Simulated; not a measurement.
The structure below was relaxed with r2SCAN, no spin-orbit coupling.

```
Sc
1.0
   -1.84455     1.84455     1.84455
    1.84455    -1.84455     1.84455
    1.84455     1.84455    -1.84455
Sc
1
Direct
  0.00000   0.00000   0.00000
```

Find the space group and the Wyckoff positions.

Space group Im-3m (No. 229); a = b = c = 3.6891 Å, α = β = γ = 90.00°

| atom | site | symmetry | x | y | z |
|---|---|---|---|---|---|
| Sc | 2a | m-3m | 0.0000 | 0.0000 | 0.0000 |

No phonon test of stability was made. All final runs are without spin polarisation. The cell was made from V by this change: V → Sc; the result is body-centred cubic Sc, which is known as the high-temperature phase; at room temperature Sc is hexagonal close-packed. Sc has a high density of states at the Fermi level and may be magnetic at this level.
